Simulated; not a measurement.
Si on the 1x1 (0001) surface of hcp Ru, one in a 2x2 cell, energies for each (25.7 Å²). Energies are against bulk silicon, per atom (not a free Si atom), without zero-point or thermal terms; each row is named by its start.

Method: PBE (plane waves to 420 eV, PAW).

Q: Which site binds most strongly?
(A) top Ru
(B) hollow Ru-Ru-Ru over Ru at depth 2.1 Å
(C) hollow Ru-Ru-Ru

A: B, hollow Ru-Ru-Ru over Ru at depth 2.1 Å. Adsorption energies: hollow Ru-Ru-Ru over Ru at depth 2.1 Å -0.92 eV; hollow Ru-Ru-Ru -0.71 eV; top Ru 0.32 eV.
